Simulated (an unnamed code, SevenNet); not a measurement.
## VSi2 (P6₂22, No. 180): properties by level of theory

```tsv
level (code)	lattice constant a (Å)	lattice parameter c (Å)
SevenNet-0	…	6.390
SevenNet-l3i5	…	…
PBEsol (unnamed code)	…	6.322
PBE-D3(BJ) (unnamed code)	…	6.294
r²SCAN (unnamed code)	4.532	6.328
```

Task: Some entries are withheld; supply them.

Result: 
- SevenNet-0, lattice constant a (Å): 4.563
- SevenNet-l3i5, lattice constant a (Å): 4.568
- SevenNet-l3i5, lattice parameter c (Å): 6.363
- PBEsol (unnamed code), lattice constant a (Å): 4.523
- PBE-D3(BJ) (unnamed code), lattice constant a (Å): 4.497

The unnamed code's density-functional and Hartree–Fock values are scalar-relativistic unless marked +SOC, with PAW data made under PBE.

The SevenNet rows are for the mirror-image form, P6₄22 (No. 181), whose lattice constants are the same by symmetry.

The crystal itself was run without spin with PBEsol, PBE-D3(BJ), r²SCAN; a magnetic state was not tried in these runs.

The computed numbers hold no vibrational or temperature effects.
